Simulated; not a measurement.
Consider the surface energy of the TiO2(101) slab, the mean of its two faces. Reaction: 6 TiO2 (anatase) → cell A.

Cell A: a slab of TiO2 (anatase, I4₁/amd) cut along (101), 18 atoms, oblique cell of 3.80 × 5.55 Å (19.8 Å²), symmetry C2/m within 0.02 Å, 9.4 Å thick under 16 Å of vacuum, in-plane vectors held at the crystal's; planes from bottom to top: (O | TiO | TiO | O) × 3; all atoms within 0.5 Å of the crystal's sites, in a cell too small to show a reconstruction; spin state with PBE: run without spin, k-point mesh 8×6×1.
```
CELL_PARAMETERS angstrom
      3.79858     0.00000     0.00000
      1.89929     5.20980     0.00000
      0.00000     0.00000    25.44541
ATOMIC_POSITIONS crystal
  O  0.11897 0.76206 0.37009
  O  0.40453 0.19094 0.40983
  O  0.76029 0.47942 0.34213
  O  0.46418 0.07164 0.31544
  O  0.26727 0.46545 0.50990
  O  0.55867 0.88266 0.54774
  O  0.91227 0.17547 0.49010
  O  0.62087 0.75826 0.45226
  O  0.41925 0.16150 0.65787
  O  0.71536 0.56928 0.68456
  O  0.06057 0.87886 0.62991
  O  0.77501 0.44998 0.59017
  Ti 0.31091 0.37818 0.35132
  Ti 0.58011 0.83979 0.37000
  Ti 0.45269 0.09461 0.48857
  Ti 0.72685 0.54631 0.51143
  Ti 0.59943 0.80113 0.63000
  Ti 0.86863 0.26275 0.64868
```

Reference: TiO2 (anatase, I4₁/amd), 6 atoms in the cell, the relaxed perfect crystal repeated, atoms not moved again; spin state with PBE: run without spin, k-point mesh 8×6×8 on the run's own vectors.

Plane-wave PAW calculations with the program, its PAW set soft_1, cutoff 420 eV. The structures are at rest with PBE, within the held lattices; other levels are single points on them. HSE06 runs on coarser k-point meshes, mended by the PBE difference between the two meshes. Neutral cells; Fermi-Dirac smearing of at most 0.05 eV in the solids, energies taken to zero width. The lattices are those relaxed with PBE, so at other levels the solids can be strained, which adds to the spread. A dispersion term (D3(BJ), or D4 for r2SCAN) was computed beside these levels and is taken off wherever the name lacks it. Space groups of crystals are read within 0.01 Å. No zero-point or thermal terms. The structures are the rest points that the relaxations reached, not proven lowest. Values are for these cell sizes.

What is the computed value (HSE06)?

0.58 J/m², for 6 TiO2 (anatase) → cell A.

How does the value move with the functional?


```tsv
Functional	value (J/m²)	less HSE06
PBE	0.43	-0.15
```

The levels shown span 0.15 J/m², from PBE (0.43) to HSE06 (0.58).
